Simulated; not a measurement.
Surface: Si(100) 2x1 dimer surface, one row of 4 dimers, 5 layers, bottom layer H-capped and fixed, every top atom capped by H; cell 7.7 x 15.3 Å; one H replaced by OH; about 5 Å thick over the host's atoms, 24 atoms held; the lower dihydride is canted and the layers over it are shifted sideways by a few tenths of an Å, alike in all states. All values below come from PBE-D3(BJ) (plane waves to 420 eV, PAW). Sampling: 2x1x1 k points. The slab states were run without spin polarisation. A thicker slab, a larger cell or a denser mesh can move such energies by a tenth of an eV or more. Barriers come from a climbing-image nudged elastic band between relaxed ends, or a saddle search from its top (force threshold 0.05 eV/Å), without zero-point or thermal terms. The saddle order is not shown. The ends were relaxed from one prepared geometry each.

Step: H2O attacks the fragment of TMA (once exchanged) and alkane forms, starting from the surface left by an earlier step (TMA exchanges a ligand with a surface O-H group and alkane forms), after CH4 has left.

Start:

```
atom    x (Å)   y (Å)   z (Å)
------  -----  ------  ------
O(63)   4.660   8.288   9.172
Al(a0)  5.885   8.304  10.397
C(a5)   6.752  10.047  10.703
H(a6)   6.026  10.855  10.889
H(a7)   7.470  10.039  11.539
H(a8)   7.322  10.359   9.814
C(a9)   6.742   6.565  10.748
H(a10)  7.434   6.582  11.605
H(a11)  6.008   5.760  10.921
H(a12)  7.338   6.243   9.880
O(b0)   4.641   8.331  12.042
H(b1)   4.765   7.546  12.602
H(b2)   4.811   9.111  12.598
```

End:

```csv
atom,x (Å),y (Å),z (Å)
O(63),4.625,8.297,9.178
Al(a0),5.306,8.973,10.589
C(a5),6.822,10.190,10.509
H(a6),6.555,11.179,10.907
H(a7),7.678,9.821,11.093
H(a8),7.162,10.329,9.475
C(a9),6.843,6.341,10.728
H(a10),7.666,5.875,11.283
H(a11),6.412,5.631,10.014
H(a12),7.253,7.197,10.172
O(b0),4.400,8.641,12.007
H(b1),6.066,6.645,11.444
H(b2),4.658,9.014,12.858
```

### Question
Give the geometry at the top of the path.

### Answer
```
atom    x (Å)  y (Å)  z (Å)
------  -----  -----  -----
O(63)    4.67   8.28   9.16
Al(a0)   5.76   8.45  10.48
C(a5)    6.84  10.06  10.64
H(a6)    6.23  10.92  10.97
H(a7)    7.67   9.95  11.35
H(a8)    7.28  10.35   9.67
C(a9)    6.70   6.59  10.79
H(a10)   7.49   6.40  11.53
H(a11)   6.16   5.65  10.59
H(a12)   7.26   6.79   9.85
O(b0)    4.87   7.96  12.09
H(b1)    5.70   7.18  11.76
H(b2)    5.13   8.43  12.90
```
It lies 0.48 eV over the start.

Here TMA is trimethylaluminium monomer, Al(CH3)3.
